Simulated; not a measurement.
# Cohesive energy of L1₂ (Cu3Au-type) Pt₃Ti at several levels of theory

No measured value is used here.

```csv
level (code),value (eV/atom),cell (Å³/atom)
LDA,7.85,14.53
PBE,6.33,15.38
PBEsol,7.15,14.82
```

Density-functional levels without +SOC have no spin–orbit coupling, which shifts binding energies of heavy elements. The free atoms' electronic states are in doubt at every level: the Ti atom was started with or ended at 4 unpaired electrons, where the real atom's ground state has 2. Each level is taken at its own relaxed cell. The program's density-functional and Hartree–Fock values are scalar-relativistic unless marked +SOC, with PAW data made under PBE.

The program is an electronic-structure code.
